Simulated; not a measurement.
```xyz
15
Lattice="2.7400 0.0000 0.0000 -1.3700 2.3729 0.0000 0.0000 0.0000 33.5285" Properties=species:S:1:pos:R:3 pbc="T T T"
Ir     0.0000     0.0000    -0.0031
Ir     0.0000     3.1639     2.2457
Ir     0.0000     1.5819     4.4600
Ir     0.0000     0.0000     6.7088
Ir     0.0000     1.5819     8.9409
Ir     0.0000     3.1639    11.1731
Ir     0.0000     1.5819    13.4219
Ir     0.0000     0.0000    15.6361
Ir     0.0000     3.1639    17.8849
Ir     0.0000     0.0000    20.1171
Ir     0.0000     1.5819    22.3492
Ir     0.0000     0.0000    24.5980
Ir     0.0000     3.1639    26.8123
Ir     0.0000     1.5819    29.0611
Ir     0.0000     3.1639    31.2932
```

Method: PBE (plane waves to 420 eV, PAW). Scalar-relativistic, without spin–orbit coupling. Its k-point mesh 27×27×3, Fermi–Dirac width 0.1 eV.

Question: Which polytype is this, and how does it compare with the cubic form?

Answer: Ir 15R (hcchc), stacking ACBABCBACABACBC, hexagonality 40 %, space group R-3m (a stacking that need not occur in nature); +28 meV/atom against 3C, layer spacing over a = 0.8158 (ideal 0.8165).
